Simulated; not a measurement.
Defect migration in LaCl3 (P6_3/m): interstitial Cu, charge state +1. The step: one Cu atom jumps by itself; the atom moves 2.28 Å along (0.13, -0.04, 0.45) of the unit cell; the moving atom starts with neighbours 2 Cl at 2.20, Cl at 2.62, Cl at 2.81 Å and ends with 2 Cl at 2.20, Cl at 2.62, Cl at 2.81 Å. DFT values are from the program (plane-wave PAW, 420 eV unless said) in a cell of 64 host sites, spin-restricted, static, with no finite-size correction. The charge state is imposed; whether it is stable for some Fermi level was not computed. Sites that were not tried may lie lower. For the PBE band: the program found a first-order saddle point.

```
Level                                                                      Forward barrier (eV)  Cost of the band or of the saddle's single point
-------------------------------------------------------------------------  --------------------  ------------------------------------------------
CHGNet universal potential (has no charge state), its own band                             0.18                                                 -
PBE, the Γ point alone, band relaxed                                                       0.27            about 90 core-minutes (a rough figure)
PBE, a 2×2×2 k-point mesh shifted by half a step along c, same geometries                  0.27            about 10 core-minutes (a rough figure)
r2SCAN at 500 eV, the Γ point alone, same geometries                                 (withheld)                     around 4 core-minutes (rough)
HSE06, Γ point alone, same geometries                                                      0.21                    around 26 core-minutes (rough)
```

Question: Some entries are withheld; supply them.

Answer: 
- r2SCAN at 500 eV, the Γ point alone, same geometries, Forward barrier (eV): 0.25

The program is a first-principles code.
